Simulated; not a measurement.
A junction of BaTiO3 and SrSnO3 (cubic perovskite type) with the (001) plane, the lattice of BaTiO3, like interfaces with one more closing plane of BaTiO3 has a valence offset of -0.28 eV and a conduction offset of -0.36 eV (SrSnO3 less BaTiO3; cell Ba4O24Ti5Sr4Sn3).

Plane-wave PAW runs of the program at 420 eV without spin–orbit coupling: superlattices relaxed at PBE give the line-up of the potential, and HSE06 the edges of the strained bulks, on coarser meshes and at the points of PBE's edges. Conduction edges are the lowest valleys, and lattices are PBE's, which mostly lie over measured ones. Materials are held in the type named, stable or not, and perovskites are cubic and untilted by symmetry.

The pair is picked from cases where an offset moves by 0.05 eV or more; larger jumps than 0.2 eV per 1 % of strain, or 0.6 eV, are left out as doubtful line-ups.

Task: How do they change on going to the lattice of SrTiO3, all else kept?

Result: The valence offset moves by -0.06 eV to -0.34 eV, and the conduction offset moves by +0.35 eV to -0.01 eV.
